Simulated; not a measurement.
Subject: the formation energy of NbIr3 (Cu3Au type, Pm-3m) from the elements. Reaction: Nb (bcc) + 3 Ir (fcc) → NbIr3 (Cu3Au type). The sign is products less reactants. The value is per atom of the solid.

NbIr3 (Cu3Au type, Pm-3m), 4 atoms in the cell; this is a cell from a database of computed structures that this text hasn't matched to a measured one; spin state with PBE: run without spin, k-point mesh 12×12×12 on the run's own vectors.
```xyz
4
Lattice="3.9215 0.0000 0.0000 0.0000 3.9215 0.0000 0.0000 0.0000 3.9215" Properties=species:S:1:pos:R:3 pbc="T T T"
Nb     0.0000     0.0000     0.0000
Ir     1.9607     1.9607     0.0000
Ir     0.0000     1.9607     1.9607
Ir     1.9607     0.0000     1.9607
```

Nb (bcc, Im-3m), 1 atom in the cell; spin state with PBE: run without spin, k-point mesh 26×26×26 on the run's own vectors. Conventional cell: a = 3.3115 Å, b = 3.3115 Å, c = 3.3115 Å, α = 90.00°, β = 90.00°, γ = 90.00°.

Ir (fcc, Fm-3m), 1 atom in the cell; spin state with PBE: run without spin, k-point mesh 26×26×26 on the run's own vectors. Conventional cell: a = 3.8712 Å, b = 3.8712 Å, c = 3.8712 Å, α = 90.00°, β = 90.00°, γ = 90.00°.

Plane-wave PAW calculations with the program, its PAW set soft_1, cutoff 420 eV. The structures are at rest with PBE. Neutral cells; Fermi-Dirac smearing of at most 0.10 eV in the solids, energies taken to zero width. A dispersion term (D3(BJ), or D4 for r2SCAN) was computed beside these levels and is taken off wherever the name lacks it. Nuclei at rest; no vibrational terms. The runs are scalar-relativistic, without spin-orbit coupling.

Question: Predict the value from PBE.

Answer: -0.62 eV/atom, for Nb (bcc) + 3 Ir (fcc) → NbIr3 (Cu3Au type).
